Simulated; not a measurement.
An input (Kohn–Sham DFT with the PBE functional, run with PAW and 420 eV plane waves, no SOC):

Input:
```yaml
crystal:
  lattice:
    - [3.120122864, 0, 0]
    - [0, 3.120122864, 0]
    - [1.560061432, -1.560061432, 1.6078184146]
  atoms:
    - { symbol: W, position: [0, 0, 0] }
basis: { ecutwfc: 420, ecutrho_ratio: 4, xc_grid: 2, fft_grid_basis: typed }
kpoints: { mp_grid: { grid: [29, 29, 29] } }
hamiltonian:
  xc: pbe
  dispersion: none
  pseudopotentials: { kind: paw }
scf: { occupations: { method: fermi_dirac, width: 0.1 } }
relax: { f_tol: 0.005, max_steps: 50, cell: { stress_tol: 0.01, fix: [a, b, gamma] } }
output: { forces: true, stress: true }
checkpoint: { write: state.ck, write_every: 1000 }
```

Q: Which symmetry and how many k-points will the program report, and about how many plane waves at Γ?

A: Space group I4/mmm (ITA 139) with 16 operations, k-points 1800 of 24389, and 321 plane waves at Γ.

Q: And the final pressure?

A: 7.75 GPa (compression positive).

The cells carry an imposed strain or load. No phonon test of stability was made. The final runs are not spin-polarised. The cell was made from W in the bcc (W type) structure (space group Im-3m, No. 229) by this change: biaxial strain −2.00 %, plane normal [001], relaxed out of plane.
